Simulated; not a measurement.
Start from GaSb in the zinc blende structure (space group F-43m, No. 216; a = 6.213 Å). Axes: x, y, z lie along the cube axes.

The values are results of an electronic-structure code, PBE, PAW, cutoff 420 eV, no SOC, not measurements.

Strains are applied to the cell and any free atomic positions relax; under biaxial strain the out-of-plane vector relaxes too.

One change was made to it. Results:

The pressure (mean of the normal stresses, compression positive) goes from zero to 1.3 GPa; the energy goes up by 5.8 meV/atom; the shortest interatomic distance shrinks by 0.029 Å (2.690 Å → 2.661 Å).

Q: Name the change that was made.
(A) biaxial strain −0.83 %, plane normal [111], relaxed out of plane
(B) biaxial strain −0.42 %, plane normal [111], relaxed out of plane
(C) biaxial strain +0.83 %, plane normal [111], relaxed out of plane
(D) biaxial strain −1.67 %, plane normal [111], relaxed out of plane
(E) biaxial strain −2.08 %, plane normal [111], relaxed out of plane

A: D, biaxial strain −1.67 %, plane normal [111], relaxed out of plane. For comparison, the energy relative to the base in the other runs: biaxial strain −0.42 %, plane normal [111], relaxed out of plane gives +0.4 meV/atom; biaxial strain +0.83 %, plane normal [111], relaxed out of plane gives +1.3 meV/atom; biaxial strain −0.83 %, plane normal [111], relaxed out of plane gives +1.4 meV/atom; biaxial strain −2.08 %, plane normal [111], relaxed out of plane gives +9.0 meV/atom.

Whether these cells are dynamically stable was not tested. The final runs are not spin-polarised. Gaps under 0.05 eV, about the width of the smearing, are given as zero.
